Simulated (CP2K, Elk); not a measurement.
A CP2K input for a self-consistent single point of LuIn3 (P1, 4 atoms in the cell) (DFT PBEsol, GPW, TZVP-MOLOPT-SR-GTH basis, GTH-PBE potentials (GTH_POTENTIALS)):

```
&GLOBAL
  PROJECT luin3
  RUN_TYPE ENERGY_FORCE
  PRINT_LEVEL MEDIUM
&END GLOBAL
&FORCE_EVAL
  METHOD Quickstep
  STRESS_TENSOR ANALYTICAL
  &DFT
    BASIS_SET_FILE_NAME BASIS_MOLOPT_UCL
    POTENTIAL_FILE_NAME GTH_POTENTIALS
    &QS
      METHOD GPW
      EPS_DEFAULT 1E-11
    &END QS
    &MGRID
      CUTOFF 500
      REL_CUTOFF 60
      NGRIDS 5
    &END MGRID
    &SCF
      SCF_GUESS ATOMIC
      EPS_SCF 1E-6
      MAX_SCF 100
      ADDED_MOS 11
      &DIAGONALIZATION
        ALGORITHM STANDARD
      &END DIAGONALIZATION
      &MIXING
        METHOD BROYDEN_MIXING
        ALPHA 0.2
        NBUFFER 12
        BETA 1
      &END MIXING
      &SMEAR ON
        METHOD FERMI_DIRAC
        ELECTRONIC_TEMPERATURE [K] 580.23
      &END SMEAR
    &END SCF
    &KPOINTS
      SCHEME MONKHORST-PACK 6 6 6
      GAMMA_CENTERED T
    &END KPOINTS
    &XC
      &XC_FUNCTIONAL
        &PBE
          PARAMETRIZATION PBESOL
        &END PBE
      &END XC_FUNCTIONAL
    &END XC
    &PRINT
      &MO
        EIGENVALUES T
        OCCUPATION_NUMBERS T
        NDIGITS 8
        FILENAME mo
        &EACH
          QS_SCF 0
        &END EACH
        ADD_LAST NUMERIC
      &END MO
      &MULLIKEN ON
      &END MULLIKEN
    &END PRINT
  &END DFT
  &SUBSYS
    &CELL
      A 4.57392000 0.00000000 0.00000000
      B 0.00000000 4.57392000 0.00000000
      C 0.00000000 0.00000000 4.57392000
      PERIODIC XYZ
    &END CELL
    &COORD
      SCALED
      Lu      -0.00062500     0.00350700     0.00011900
      In       0.51364800    -0.00015200     0.49867600
      In      -0.01318400     0.50311600     0.49195900
      In       0.50016000     0.49352900     0.00924600
    &END COORD
    &KIND Lu
      BASIS_SET TZVP-MOLOPT-SR-GTH-q25
      POTENTIAL GTH-PBE-q25
    &END KIND
    &KIND In
      BASIS_SET TZVP-MOLOPT-SR-GTH-q13
      POTENTIAL GTH-PBE-q13
    &END KIND
  &END SUBSYS
  &PRINT
    &FORCES ON
    &END FORCES
    &STRESS_TENSOR ON
    &END STRESS_TENSOR
  &END PRINT
&END FORCE_EVAL
```

Question: Translate this input to Elk.

Answer: This is the input that was run; spellings and numerical settings could be chosen otherwise.

```
tasks
  0

xctype
  22

swidth
  0.00183747

maxscl
  100

scale
  1.889726125

avec
    4.5739200000    0.0000000000    0.0000000000
    0.0000000000    4.5739200000    0.0000000000
    0.0000000000    0.0000000000    4.5739200000

atoms
  2
  'Lu.in'
  1
  -0.0006250000  0.0035070000  0.0001190000    0.0 0.0 0.0
  'In.in'
  3
  0.5136480000  -0.0001520000  0.4986760000    0.0 0.0 0.0
  -0.0131840000  0.5031160000  0.4919590000    0.0 0.0 0.0
  0.5001600000  0.4935290000  0.0092460000    0.0 0.0 0.0

ngridk
  6 6 6
```

Basis settings and potentials, where a program has them, do not carry over. This input uses DFT, PBEsol, all-electron FP-LAPW, Elk's shipped species files, default APW+lo basis.

The starting cell comes from a database of computed structures (which also holds hypothetical and non-ambient phases and stackings), without a prior relaxation at this level. For this run, on top of that: atoms moved at random.
